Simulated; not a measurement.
Start from RuSi (space group P2_13, No. 198).

```cif
data_Ru4Si4
_chemical_formula_sum 'Ru4 Si4'
_space_group_name_H-M_alt 'P213'
_space_group_IT_number 198
_space_group_name_Hall 'P 2ac 2ab 3'
_cell_length_a 4.73607
_cell_length_b 4.73607
_cell_length_c 4.73607
_cell_angle_alpha 90.000
_cell_angle_beta 90.000
_cell_angle_gamma 90.000
loop_
_atom_site_label
_atom_site_type_symbol
_atom_site_symmetry_multiplicity
_atom_site_Wyckoff_symbol
_atom_site_fract_x
_atom_site_fract_y
_atom_site_fract_z
_atom_site_occupancy
Ru1 Ru 4 a 0.12921 0.12921 0.12921 1
Si1 Si 4 a 0.83758 0.83758 0.83758 1
```

The values are results of PBE, no SOC, earlier PAW set, not measurements.

One change was made to it. Results:

| quantity | base | after |
|---|---|---|
| band gap | 0.23 eV | zero |
| density | 8.08 g/cm³ | 6.64 g/cm³ |
| shortest interatomic distance | 2.392 Å | 2.316 Å |

Problem. Which of these changes matches the shifts?
A. Ru → Co
B. Si → Cu
C. Ru → C

Solution. A, Ru → Co. For comparison, the density in the other runs: Ru → C gives 3.17 g/cm³; Si → Cu gives 10.29 g/cm³.

No phonon test of stability was made. As relaxed here, CuRu is a hypothetical phase, not in the database extracts checked. Seeded moments were not kept for Ru → Co. All final runs are without spin polarisation. SiC left the parent's structure type on relaxing and became zinc blende (F-43m). CuRu has a high density of states at the Fermi level and may be magnetic at this level. The zero gap of CoSi is genuine: it is a semimetal, with one more valence electron per formula unit than RuSi. The size of RuSi's small gap depends on the functional.
